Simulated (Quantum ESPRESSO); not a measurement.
# Relaxation of the atoms of a WSe2 bilayer in vacuum (P-3m1, 6 atoms in the cell) at several settings

```
WSe2
1.0
    3.24884     0.00000     0.00000
   -1.62442     2.81358     0.00000
    0.00000     0.00000    23.56790
W Se
2 4
Cartesian
  1.62442   0.93786   3.33580
  0.00000   1.87572  20.23210
  0.00000   1.87572   4.96316
  1.62442   0.93786  18.60473
  1.62442   0.93786  21.86064
  0.00000   1.87572   1.70726
```

Base: PBEsol, GBRV 1.5 ultrasoft (PBESOL) pseudopotentials run with Quantum ESPRESSO. Its settings: ecutwfc = 40 Ry; ecutrho = 320 Ry; occupations = fixed; potentials = {W: w_pbesol_v1.2.uspp.F.UPF, Se: se_pbesol_v1.uspp.F.UPF}; K_POINTS = automatic 5 5 1 0 0 0; nbnd = 32; conv_thr = 1e-09 Ry; mixing_beta = 0.7. Starting volume 35.91 Å³ per atom, vacuum included.

Each line gives the change from the base single point and the result:

- atoms moved at random; calculation: scf → relax; tprnfor: true → default; tstress: true → default; forc_conv_thr: default → 0.0039 Ry/bohr: largest force (vector length) 0.072 eV/Å; relaxation steps 4; free energy against the base single point -19.4 meV/atom.
- atoms moved at random; calculation: scf → relax; tprnfor: true → default; tstress: true → default; conv_thr: 1e-09 Ry → 7.3e-05 Ry; forc_conv_thr: default → 0.0012 Ry/bohr: largest force (vector length) 0.031 eV/Å; relaxation steps 6; free energy against the base single point -19.5 meV/atom.
- atoms moved at random; calculation: scf → relax; tprnfor: true → default; tstress: true → default; forc_conv_thr: default → 0.0012 Ry/bohr: largest force (vector length) 0.030 eV/Å; relaxation steps 6; free energy against the base single point -19.5 meV/atom.

The starting cell comes from a database of computed structures (which also holds hypothetical and non-ambient phases and stackings), without a prior relaxation at this level. Its lattice was rescaled by a random factor within 2.5 % of one. Spin polarisation is off. In the base run, forces exceed 1 eV/Å.
